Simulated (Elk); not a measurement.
**Converging the k-point mesh: Mo (Im-3m, 1 atom in the cell)**

```
Mo
1.0
   -1.56713     1.56713     1.56713
    1.56713    -1.56713     1.56713
    1.56713     1.56713    -1.56713
Mo
1
Direct
  0.00000   0.00000   0.00000
```

Method of the run: LDA (PW92), all-electron FP-LAPW, Elk's shipped species files, APW+lo basis with extra local orbitals run with Elk 10.2.4.

Base settings: rgkmax = 7.5; swidth = 0.00367493 Ha; ngridk = 9 9 9; gmaxvr = 14 1/bohr; nxlo = 2; lorbcnd = true; lmaxi = 3; maxscl = 100.

Only quantities that move along the ladder and can be compared are tabulated.

Core times come from one kind of shared machine, to one figure; runs under 30 s give none.

The starting cell has typed, rounded lattice constants, without a prior relaxation at this level. Its lattice was rescaled by up to half a per cent. Spin polarisation is off. Values depend on the basis (sphere radii, cutoffs, local orbitals), which need not be converged.

| ngridk | free energy less the last step's (meV/atom) | core time / last (rough) |
|---|---|---|
| 3 3 3 | 561.29 | – |
| 4 4 4 | 49.70 | – |
| 5 5 5 | -41.32 | – |
| 6 6 6 | -63.00 | – |
| 7 7 7 | 26.80 | – |
| 8 8 8 | 18.49 | – |
| 9 9 9 | -17.20 | – |
| 10 10 10 | 8.07 | – |
| 11 11 11 | 17.01 | – |
| 13 13 13 | -4.61 | – |
| 14 14 14 | 8.76 | – |
| 19 19 19 | -0.26 | – |
| 23 23 23 | -1.39 | – |
| 26 26 26 | -0.36 | 0.4 |
| 32 32 32 | 0.25 | 0.4 |
| 39 39 39 | 0.00 | 1 |

Coarsest ngridk that holds the free energy within 0.5 meV/atom of the last step, with all finer ones: 26 26 26, at about 0.4 of the last step's time; the step before is off by 1.4 meV/atom.
